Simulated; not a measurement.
Start of a relaxation of (Ru,Co) alloy cell CoRu3 (hexagonal close-packed start) (started ferromagnetic), prepared with a machine-learned potential:

```
CELL_PARAMETERS angstrom
     -0.00160    -4.64727    -4.25515
      0.00704     4.64585    -4.25360
      5.36290     0.00570     4.25095
ATOMIC_POSITIONS crystal
  Co 0.57543 0.41088 0.24717
  Ru 0.21569 0.54425 0.00040
  Ru 0.69804 0.04221 0.00718
  Ru 0.34012 0.17450 0.75952
  Ru 0.45552 0.77702 0.49758
  Ru 0.96321 0.29543 0.49252
  Ru 0.09071 0.92602 0.24651
  Ru 0.82775 0.66534 0.74845
  Ru 0.53650 0.21280 0.49108
  Co 0.17121 0.33099 0.24329
  Ru 0.66038 0.82498 0.24609
  Co 0.29070 0.96084 0.99842
  Co 0.41381 0.58433 0.74953
  Ru 0.92097 0.08671 0.75925
  Ru 0.04743 0.70446 0.50322
  Ru 0.79252 0.45925 0.00979
```
Starting moments (μB, in the order of the record's atoms Co Ru Ru Ru Ru Ru Ru Ru Ru Co Ru Co Co Ru Ru Ru): 1.7 0.0 0.0 0.0 0.0 0.0 0.0 0.0 0.0 1.7 0.0 1.7 1.7 0.0 0.0 0.0.

Method: r2SCAN (plane waves to 500 eV, PAW). No spin–orbit coupling. Its k-point mesh 6×6×6, Fermi–Dirac width 0.05 eV.

Held fixed: nothing of the cell; free forces relaxed under 0.03 eV/Å.

### Question
What does it relax into, and how much energy is released?

### Answer
The energy falls by 0.428 eV, and the end has space group P1.

```
CELL_PARAMETERS angstrom
     -0.00528    -4.60420    -4.20003
      0.01782     4.60414    -4.19996
      5.32094     0.01336     4.19211
ATOMIC_POSITIONS crystal
  Co 0.57869 0.41389 0.24815
  Ru 0.21021 0.54211 0.99906
  Ru 0.70740 0.04399 0.00201
  Ru 0.33458 0.16921 0.75095
  Ru 0.45780 0.78591 0.49936
  Ru 0.96019 0.29161 0.49676
  Ru 0.08129 0.91715 0.24727
  Ru 0.83212 0.66600 0.75096
  Ru 0.53655 0.20983 0.49464
  Co 0.16958 0.33097 0.24718
  Ru 0.66609 0.83137 0.25181
  Co 0.29415 0.96220 0.00220
  Co 0.41639 0.58493 0.75157
  Ru 0.91806 0.08342 0.75102
  Ru 0.04330 0.70711 0.50170
  Ru 0.79359 0.46030 0.00535
```
Starting moments (μB, in the order of the record's atoms Co Ru Ru Ru Ru Ru Ru Ru Ru Co Ru Co Co Ru Ru Ru): 1.7 0.0 0.0 0.0 0.0 0.0 0.0 0.0 0.0 1.7 0.0 1.7 1.7 0.0 0.0 0.0.
